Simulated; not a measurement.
# Dissolving oxides in polar orthorhombic HfO2

Cells of 16 cation and 32 anion sites of polar orthorhombic HfO2, started on the undoped lattice; atoms and cell relaxed at PBE, the atoms first with the CHGNet potential, static lattice at 0 K. Guests replace Hf, two on neighbouring sites with an O vacancy next to them. Where both kinds of O site were run, the lower is taken. These are ordered model cells; other placings weren't searched. A relaxation keeps the symmetry of its start, so cells that end above P1 had no distortion open that lowers it, and may be saddles; none was kicked. Hf that leaves is counted as monoclinic HfO2.

Plane-wave PAW runs of the program, PBE at 420 eV, without spin–orbit coupling or a Hubbard term. No spin polarisation.

```json
[
 {"cell": "unchanged", "atoms gained or lost": "–", "volume at the end (Å³)": "547.6", "total energy (eV)": "-269785.594", "energy per guest cation (eV)": "–"},
 {"cell": "with two Al and one O vacancy", "atoms gained or lost": "+2 Al, −2 Hf, −1 O", "volume at the end (Å³)": "539.5", "total energy (eV)": "-238844.264", "energy per guest cation (eV)": "?"},
 {"cell": "with two In and one O vacancy", "atoms gained or lost": "−2 Hf, +2 In, −1 O", "volume at the end (Å³)": "553.6", "total energy (eV)": "-248958.608", "energy per guest cation (eV)": "+1.00"},
 {"cell": "with two La and one O vacancy", "atoms gained or lost": "−2 Hf, +2 La, −1 O", "volume at the end (Å³)": "573.5", "total energy (eV)": "-250272.121", "energy per guest cation (eV)": "+1.09"}
]
```

References, each relaxed at the same level, as energy of the whole oxide per cation: Al from corundum, -1392.402 eV; Hf from monoclinic HfO2, -16861.680 eV; In from bixbyite In2O3, -6449.188 eV; La from hexagonal La2O3, -7106.034 eV.

### Question
Work out the missing value, for «with two Al and one O vacancy», and say where it stands among the rows.

### Answer
[-238844.264 − (-269785.594) − 2 × (-1392.402) + 2 × (-16861.680)] / 2 = +1.39 eV, number 3 of 3 from the lowest. A positive value means that the change costs energy against the references at 0 K, at PBE.
